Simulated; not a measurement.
Pd: energy against strain

Pd (fcc, Fm-3m, 15.355 Å³/atom at rest) under an equal strain ε in the (001) plane with the normal axis free, as in a coherent film. PBE in a plane-wave DFT program (PAW, default set), 420 eV, 29×29×29 Γ-centred mesh, Fermi-Dirac smearing 0.10 eV; ions are relaxed within the symmetry of each cell.

Here s stands for strain and y for E less E0.

| strain (%) | E less E0 (meV/atom) |
|---|---|
| -1.50 | 2.66 |
| -1.00 | 1.07 |
| -0.50 | 0.21 |
| 0.00 | 0.00 |
| 0.50 | 0.36 |
| 1.00 | 1.22 |
| 1.50 | 2.51 |
| 3.00 | ? |

Taking a parabola for y over the 7 complete rows: Least squares gives y = -0.002 + 0.0000·s + 1.1495·s². Residuals (row less fit): 0.076, -0.077, -0.075, 0.002, 0.075, 0.073, -0.074; standard error 0.092 (degrees of freedom: 4). Twice the quadratic coefficient over the volume, 2 × 1.1495 meV × 10⁴ × 0.1602 / 15.355 Å³, is twice the biaxial elastic modulus of this plane = 240 ± 8 GPa.

Question: What does the fit predict for y at s = 3.00, and how far is the calculated value from it?

Answer: y = -0.002 + 0.0000 × 3.0 + 1.1495 × 3.0² = 10.344 meV/atom. The calculation gives 8.23 meV/atom, 2.114 meV/atom below the prediction (25.7 % of the range of y in the table). The row lies outside the fitted rows, so this is an extrapolation. From the scatter of the fitted rows alone, a prediction at this place has a standard error of 0.351 meV/atom, so the miss is 6.0 times that.

One order more, fitted to all 13 runs of the series, follows each within 0.01, so the miss is the next term of a smooth law. In a metal these values are sensitive to mesh and smearing; energies are taken to zero smearing, stresses follow the free energy. Rows are the converged runs of the series near zero and its far end; series whose fitted rows scatter by over a few per cent of the range, as at a crossing or softening among them, aren't shown in this form. Most that stay on the fit to the last digits aren't either.
